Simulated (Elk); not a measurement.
Worked example: self-consistent single point of ScIr (Pm-3m, 2 atoms in the cell) in Elk.

Level of theory: PBEsol, all-electron FP-LAPW, Elk's shipped species files, APW+lo basis with extra local orbitals (Elk).

```xyz
2
Lattice="3.2060 0.0000 0.0000 0.0000 3.2060 0.0000 0.0000 0.0000 3.2060" Properties=species:S:1:pos:R:3 pbc="T T T"
Sc     1.6030     1.6030     1.6030
Ir     0.0000     0.0000     0.0000
```

Reference input (self-consistent single point, DFT, PBEsol, all-electron FP-LAPW, Elk's shipped species files, APW+lo basis with extra local orbitals): xctype = 22; rgkmax = 8; stype = 0; swidth = 0.00734986 Ha; ngridk = 7 7 7; gmaxvr = 14 1/bohr; nxlo = 2; lorbcnd = true; rmtscf = 0.95; lmaxi = 3; maxscl = 100. This run's input differs from it in these lines:

```diff
@@ -51,3 +51,3 @@
 ngridk
-  7 7 7
+  8 8 8
```

Output, abridged:

```
│ Self-consistent loop started │
│ Loop number : 1 │
 total energy                :     -18619.1791102
│ Loop number : 2 │
 total energy                :     -18619.3651873
RMS change in Kohn-Sham potential (target) :   0.1807674664     (  0.1000000000E-05)
Absolute change in total energy (target)   :   0.1860771172     (  0.1000000000E-03)
│ Loop number : 3 │
 total energy                :     -18619.1254826
RMS change in Kohn-Sham potential (target) :   0.1766090344     (  0.1000000000E-05)
Absolute change in total energy (target)   :   0.1931853890     (  0.1000000000E-03)
│ Loop number : 4 │
   [... lines left out ...]
Absolute change in total energy (target)   :   0.1929744103E-02 (  0.1000000000E-03)
│ Loop number : 14 │
 total energy                :     -18616.5933019
RMS change in Kohn-Sham potential (target) :   0.1052781983E-05 (  0.1000000000E-05)
Absolute change in total energy (target)   :   0.4742677702E-03 (  0.1000000000E-03)
│ Loop number : 15 │
 total energy                :     -18616.5933438
RMS change in Kohn-Sham potential (target) :   0.4236697737E-06 (  0.1000000000E-05)
Absolute change in total energy (target)   :   0.7674690642E-04 (  0.1000000000E-03)
Convergence targets achieved

│ Loop number : 16 │

Energies :
 Fermi                       :     0.382698526673
 total energy                :     -18616.5933755

Density of states at Fermi energy :    33.08875062
 (states/Hartree/unit cell)

Estimated indirect band gap :   0.6755241775E-02
 from k-point     35 to k-point     24
Estimated direct band gap   :   0.1923031247E-01
 at k-point     34

Charges :
 core                        :    58.00000000
 valence                     :    40.00000000
 interstitial                :    2.909204977
 muffin-tins (core leakage)
  species :    1 (Sc)
   atom    1                 :    19.05618438     (  0.1205811273E-07)
  species :    2 (Ir)
   atom    1                 :    76.03461065     (  0.5129210724E-03)
 total in muffin-tins        :    95.09079502
 total calculated charge     :    98.00155630
 total charge                :    98.00000000
 error                       :   0.1556302599E-02

│ Self-consistent loop stopped │
```

The run converged in 16 iterations. The count includes the last loop, which Elk runs after its targets are met. Against the reference run the total energy rises by 72.4 meV/atom and no clean gap remains on the mesh (levels overlap or are partly filled), against an apparent 0.76 eV before. That gap was an artefact of the coarser mesh, which missed the bands that cross the Fermi level: ScIr is a metal. The shift in energy is likewise a sampling error, so a denser mesh is needed to converge it.

The starting cell comes from a database of published, mostly measured structures (it also holds non-ambient and calculated ones), without a prior relaxation at this level. Spin-orbit coupling is off. Spin polarisation is off. Values depend on the basis (sphere radii, cutoffs, local orbitals), which need not be converged. The log's line on a gap gives a spacing of levels on this mesh, which the program prints for metals too.
